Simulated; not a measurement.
## LiNbO3 under a change: Nb → Ta

The parent structure is ilmenite-type LiNbO$_{3}$ (space group R-3, No. 148; a = 5.195 Å, c = 14.179 Å (hexagonal axes)), not the common ferroelectric R3c phase.

The change: every Nb is replaced by Ta; the structure is relaxed again.

All numbers come from PBEsol (PAW; 420 eV plane waves; no spin-orbit coupling). Settings: 8×8×8 k-points, 0.05 eV Fermi–Dirac smearing.

The volume per atom rises by 0.075 Å³ to 11.12 Å³ and the density goes up by 2.60 g/cm³ (4.44 g/cm³ → 7.04 g/cm³). The lattice parameter a grows by 0.010 Å (5.195 Å → 5.205 Å) and the c/a ratio increases by 0.003 to 2.732. The shortest interatomic distance goes up by 0.024 Å to 1.910 Å and the band gap grows by 0.50 eV (3.98 eV → 4.48 eV). The smallest direct gap goes up by 0.53 eV (3.98 eV → 4.51 eV) and the width of the top valence band drops by 0.06 eV, from 0.32 eV to 0.26 eV.

With Ta present, leaving out spin-orbit coupling can change the band edges. Whether these cells are dynamically stable was not tested. As relaxed here, LiTaO3 is a hypothetical phase, not in the database extracts checked.
